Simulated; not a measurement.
Start of a relaxation of Cd(Te,S) alloy cell Cd8S3Te5 (zinc blende start), prepared with a machine-learned potential:

```yaml
crystal:
  lattice:
    - [0.00000, 6.37804, 6.37804]
    - [6.37804, 0.00000, 6.37804]
    - [6.37895, 6.37895, -0.00090]
  atoms:
    - { symbol: Cd, position: [0.99148, 0.99148, 0.02556] }
    - { symbol: Cd, position: [0.01152, 0.01152, 0.47004] }
    - { symbol: Cd, position: [0.01693, 0.48049, 0.02208] }
    - { symbol: Cd, position: [0.01152, 0.50693, 0.47004] }
    - { symbol: Cd, position: [0.48049, 0.01693, 0.02208] }
    - { symbol: Cd, position: [0.50693, 0.01152, 0.47004] }
    - { symbol: Cd, position: [0.48049, 0.48049, 0.02208] }
    - { symbol: Cd, position: [0.50089, 0.50089, 0.49732] }
    - { symbol: S, position: [0.12512, 0.12512, 0.11599] }
    - { symbol: Te, position: [0.12068, 0.12068, 0.63796] }
    - { symbol: S, position: [0.12512, 0.63376, 0.11599] }
    - { symbol: Te, position: [0.11484, 0.62529, 0.63459] }
    - { symbol: S, position: [0.63376, 0.12512, 0.11599] }
    - { symbol: Te, position: [0.62529, 0.11484, 0.63459] }
    - { symbol: Te, position: [0.62964, 0.62964, 0.11107] }
    - { symbol: Te, position: [0.62529, 0.62529, 0.63459] }
```

The numbers are results of PBE (plane waves to 420 eV, PAW), not measurements. No spin–orbit coupling. Its k-point mesh 4×4×4, Fermi–Dirac width 0.01 eV.

Held fixed: nothing of the cell; free forces relaxed under 0.03 eV/Å.

Problem. What does it relax into, and how much energy is released?

Solution. The energy falls by 0.125 eV, and the end has space group R3m, which the start had and the run cannot lower.

```yaml
crystal:
  lattice:
    - [0.00000, 6.35751, 6.35751]
    - [6.35751, 0.00000, 6.35751]
    - [6.36653, 6.36653, -0.00902]
  atoms:
    - { symbol: Cd, position: [0.99351, 0.99351, 0.01948] }
    - { symbol: Cd, position: [0.00929, 0.00929, 0.47419] }
    - { symbol: Cd, position: [0.01422, 0.48410, 0.01759] }
    - { symbol: Cd, position: [0.00929, 0.50724, 0.47419] }
    - { symbol: Cd, position: [0.48410, 0.01422, 0.01759] }
    - { symbol: Cd, position: [0.50724, 0.00929, 0.47419] }
    - { symbol: Cd, position: [0.48410, 0.48410, 0.01759] }
    - { symbol: Cd, position: [0.50013, 0.50013, 0.49961] }
    - { symbol: S, position: [0.12543, 0.12543, 0.12295] }
    - { symbol: Te, position: [0.12382, 0.12382, 0.62854] }
    - { symbol: S, position: [0.12543, 0.62618, 0.12295] }
    - { symbol: Te, position: [0.12036, 0.62524, 0.62915] }
    - { symbol: S, position: [0.62618, 0.12543, 0.12295] }
    - { symbol: Te, position: [0.62524, 0.12036, 0.62915] }
    - { symbol: Te, position: [0.62643, 0.62643, 0.12072] }
    - { symbol: Te, position: [0.62524, 0.62524, 0.62915] }
```
